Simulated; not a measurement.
**SrTe: energy against strain**

SrTe (rock salt, Fm-3m, 37.917 Å³/atom at rest) under an equal strain ε in the (111) plane with the normal axis free, as in a coherent film. PBE in a plane-wave DFT program (PAW, default set), 420 eV, 9×9×9 Γ-centred mesh, Fermi-Dirac smearing 0.05 eV; ions are relaxed within the symmetry of each cell.

Here s stands for strain and y for E less E0.

```csv
strain (%),E less E0 (meV/atom)
-1.25,2.06
-0.83,0.89
-0.42,0.22
0.00,0.00
0.42,0.24
0.83,0.90
1.25,2.02
2.50,?
```

The 7 complete rows are fitted with a parabola, y against s. Least squares gives y = -0.001 - 0.0069·s + 1.3057·s². Residuals (row less fit): 0.012, -0.014, -0.012, 0.001, 0.014, 0.007, -0.011; standard error 0.015 (degrees of freedom: 4). Twice the quadratic coefficient over the volume, 2 × 1.3057 meV × 10⁴ × 0.1602 / 37.917 Å³, is twice the biaxial elastic modulus of this plane = 110 ± 0.8 GPa.

Problem. Predict the withheld y at s = 2.50 from the fit, and compare with the calculation.

Solution. y = -0.001 - 0.0069 × 2.50 + 1.3057 × 2.50² = 8.142 meV/atom. The calculation gives 7.85 meV/atom, 0.292 meV/atom below the prediction (3.7 % of the range of y in the table). The row lies outside the fitted rows, so this is an extrapolation. From the scatter of the fitted rows alone, a prediction at this place has a standard error of 0.056 meV/atom, so the miss is 5.2 times that.

One order more, fitted to all 13 runs of the series, follows each within 0.01, so the miss is the next term of a smooth law. Rows are the converged runs of the series near zero and its far end; series whose fitted rows scatter by over a few per cent of the range, as at a crossing or softening among them, aren't shown in this form. Most that stay on the fit to the last digits aren't either.
